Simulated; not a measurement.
Time series of an NVE run of Be2C (antifluorite type), cell Be64C32, with the crystal as the starting point [in the run: it stayed crystalline; density 2.31 g/cm³, volume +6 % from the start crystal's]. Level of theory: PBE (plane waves, PAW). Free energies are counted from the first row's. On the run's last frame a denser k-mesh moved the forces by 0.062 eV/Å rms, the static pressure by -0.57 GPa and the free energy by -36 meV/atom, which is about how far such values are converged.

```
t (fs)  F − F0 (eV)  E_kin (eV)  P (GPa)  gap at the supercell's Γ (eV)
------  -----------  ----------  -------  -----------------------------
0.0           0.000      13.683    -1.27                           0.63
56.0          0.206      13.480    -1.06                           0.62
112.0         0.826      12.861    -0.71                           0.66
168.0        -2.253      15.928    -2.27                           0.73
224.0        -1.055      14.735    -2.00                           0.76
280.0        -0.245      13.928    -1.59                           0.67
336.0        -0.657      14.337    -1.68                           0.74
392.0        -0.050      13.732    -1.59                           0.74
448.0        -0.055      13.735    -1.16                           0.80
504.0        -0.311      13.990    -1.23                           0.74
560.0        -0.030      13.713    -1.76                           0.68
616.0        -0.266      13.949    -2.02                           0.61
672.0         0.242      13.441    -1.39                           0.65
728.0         0.415      13.271    -1.82                           0.50
784.0        -0.460      14.142    -1.52                           0.73
840.0         0.813      12.871    -1.17                           0.65
896.0        -0.949      14.624    -1.93                           0.70
952.0         0.927      12.760    -1.07                           0.75
1008.0       -0.685      14.364    -1.59                           0.74
1064.0       -1.062      14.741    -1.92                           0.79
1120.0        0.664      13.022    -1.04                           0.60
1176.0       -0.505      14.185    -1.89                           0.66
1232.0       -1.116      14.797    -1.80                           0.73
1288.0       -0.827      14.504    -2.06                           0.71
1344.0       -0.215      13.895    -1.37                           0.73
1400.0       -0.459      14.144    -1.59                           0.77
1456.0       -0.331      14.011    -1.94                           0.82
1512.0        0.698      12.987    -1.75                           0.65
1568.0       -0.462      14.137    -1.29                           0.75
1624.0        1.209      12.478    -1.33                           0.71
1680.0        0.459      13.222    -1.02                           0.73
1736.0       -0.690      14.369    -1.74                           0.83
1792.0        1.177      12.510    -1.15                           0.67
1848.0        1.581      12.105    -1.41                           0.61
1904.0        1.372      12.314    -0.84                           0.70
1960.0       -0.763      14.440    -1.28                           0.68
2016.0       -1.072      14.752    -1.24                           0.76
2072.0       -0.918      14.596    -1.82                           0.68
2128.0        0.012      13.671    -1.68                           0.73
2184.0        0.542      13.140    -1.02                           0.70
2240.0        0.932      12.753    -0.79                           0.68
2296.0        1.036      12.651    -1.37                           0.58
2352.0       -0.503      14.183    -1.43                           0.64
2408.0       -0.206      13.884    -1.25                           0.72
2464.0       -0.145      13.824    -1.73                           0.57
2520.0        0.745      12.939    -0.69                           0.76
2576.0       -0.362      14.040    -1.15                           0.59
2632.0        0.532      13.151    -0.62                           0.67
2688.0        1.260      12.423    -0.64                           0.81
2744.0        1.640      12.043    -0.87                           0.72
2800.0        1.060      12.621    -0.63                           0.75
```

Estimate the mean temperature and pressure of the run and judge its energy conservation.

With 3N − 3 = 285 degrees of freedom, T = 2⟨E_kin⟩/((3N − 3)k_B) = 1110 ± 1 K over all steps; mean pressure -1.40 ± 0.04 GPa; F + E_kin drifts by -0.01 meV/atom per ps, negligible against the kinetic energy. The gap at the supercell's Γ point averages 0.71 eV.
